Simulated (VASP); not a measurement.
**CdTe: band gap against strain**

CdTe (zinc blende, F-43m, 36.071 Å³/atom and stress up to 0.25 GPa in the relaxed cell, cube axes along x, y and z) under an engineering shear γ in the xy plane. PBE in VASP (plane waves, PAW), 480 eV, 8×8×8 Γ-centred mesh, Gaussian smearing 0.05 eV; ions are relaxed, or left where forces stay under 0.02 eV/Å, within the symmetry of each cell. Against the start cell, which lies near the measured one, the relaxed cell differs by 6.1 % in volume; the values below rest on it. Gaps are the smallest on the run's k-mesh, which can miss an edge that lies off it, without spin-orbit coupling; in all rows the valence edge lies at Γ and the conduction edge at Γ.

Here s stands for strain and Eg for gap.

| strain (%) | gap (eV) |
|---|---|
| 0.00 | 0.596 |
| 0.50 | 0.585 |
| 1.00 | 0.572 |
| 1.50 | 0.560 |
| 3.00 | ? |

Problem. Fit Eg against s with a straight line, and predict the withheld value at s = 3.00.

Solution. Means: s 0.75000, Eg 0.5783. About the means, the sum of products is -0.030250 and the sum of squares of s is 1.2500; the slope is their ratio. Least squares gives Eg = 0.5964 - 0.02420·s. Residuals (row less fit): -0.0004, 0.0007, -0.0002, -0.0001; standard error 0.0006 (degrees of freedom: 2). Over these rows the gap moves by -2.42 ± 0.05 eV per unit strain. At the withheld row, Eg = 0.5964 - 0.02420 × 3.0 = 0.5238 eV. The calculation gives 0.522 eV, 0.0018 eV below the prediction (2.4 % of the range of Eg in the table). The row lies outside the fitted rows, so this is an extrapolation. The scatter of the fitted rows lies at the last printed digit.

A polynomial of degree 2 through the 6 other runs of the series gives 0.521 there, a little below the calculated value. The straight line's miss is small enough to come from the scatter of the fitted rows, carried out to the far end, so it doesn't establish a curvature. Spin-orbit coupling is left out, which can shift this property for CdTe. Rows are the converged runs of the series near zero and its far end, less any whose ions stayed unrelaxed beside relaxed ones; series whose fitted rows scatter by over a few per cent of the range, as at a crossing or softening among them, aren't shown in this form. Most that stay on the fit to the last digits aren't either.
